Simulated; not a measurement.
Start from LiBr in the wurtzite structure (space group P6_3mc, No. 186; a cell from a computed database, its experimental status unchecked).

```xyz
4
Lattice="4.1356 0.0000 0.0000 -2.0678 3.5815 0.0000 0.0000 0.0000 6.6198" Properties=species:S:1:pos:R:3 pbc="T T T"
Li     2.0678     1.1938     5.8116
Li     0.0000     2.3877     2.5018
Br     2.0678     1.1938     3.2905
Br     0.0000     2.3877     6.6004
```

Cartesian axes are those of the cell as printed.

Computed with DFT with PBEsol, PAW potentials and a 420 eV plane-wave cutoff, scalar-relativistic without spin-orbit coupling, earlier PAW set.

It is then changed as follows: the cell is stretched by 3.72 % along x with no lateral relaxation, atoms relaxed at fixed cell.

Task: Estimate the effect on the stress.

Result: The stress (xx, yy, zz, yz, xz, xy; compression positive) comes out as (-0.99, -0.59, -0.56, 0.00, 0.00, 0.00) GPa.

Task: Estimate the effect on the largest internal atomic displacement.

Result: The largest internal atomic displacement is 0.034 Å.

The cells carry an imposed strain or load. Whether these cells are dynamically stable was not tested. This is not the structure that LiBr has at room temperature and ambient pressure.
